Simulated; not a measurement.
Functionals compared on O on the 1x1 (111) surface of fcc Pt, one in a 2x2 cell, started at the site 'bridge Pt-Pt (span 2.8 Å)', in the program (plane waves, PAW). The structure was relaxed with PBE; the other rows are single points on it, each with its references at the same level. Cutoff 420 eV (500 eV for r2SCAN).

Set-up: 17 atoms, 6.9 Å thick at the start under the adsorbate (thin: gaps and levels are the slab's own); mesh 6x6x1; 0.1 eV smearing; dipole correction on; 8 atoms held, the rest relaxed; start symmetry kept, larger cells not searched; no spin, no spin-orbit, no U, no dispersion correction. At the end it is bonded to 3 Pt. In PBE it is, or lies within 0.03 eV of, the lowest of the starts that converged. These notes are the PBE run's. Adsorption energies are against ½ O2(g). A negative adsorption energy means that the adsorbate is more stable on the surface than in its reference.

| functional | adsorption energy (eV) | work function of the top face (eV) | change of the work function (eV) | rough cost of the single point |
|---|---|---|---|---|
| PBE | -1.11 | 5.77 | 0.09 | – |
| RPBE | ___ | ___ | ___ | very roughly 2.1 core-minutes |
| r2SCAN | -1.32 | 5.91 | 0.16 | about 4 core-minutes (a rough figure) |

**Question.** Some entries are withheld; supply them.

**Answer.** 
- RPBE, adsorption energy (eV): -0.82
- RPBE, work function of the top face (eV): 5.61
- RPBE, change of the work function (eV): 0.10

The program is an electronic-structure code.
